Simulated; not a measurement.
The parent structure is a 16-atom supercell of TaC in the rock salt structure (space group Fm-3m, No. 225; a = 4.476 Å) at its relaxed geometry.

Method: plane-wave PAW DFT at the PBE level (unnamed code 420 eV), scalar-relativistic without spin-orbit coupling.

Before the change:

The pressure comes out as 0.0 GPa.

Now apply this change: a neutral C interstitial (started 1.75 Å from the nearest host atom), atoms relaxed at fixed cell, starting from a slightly rattled geometry.

Question: Predict the new final site of the added atom, pressure and largest displacement of a host atom from its site in the perfect cell.

Answer: The final site of the added atom is 2 C at 1.55 Å and 4 Ta at 2.01–2.19 Å; the pressure goes from zero to 15.3 GPa; the largest displacement of a host atom from its site in the perfect cell comes out as 0.29 Å.

The cell is small, so the values are those of an ordered compound at a high defect concentration; dilute-limit values will differ. All final runs are without spin polarisation. The defect cell is not spin-polarised.
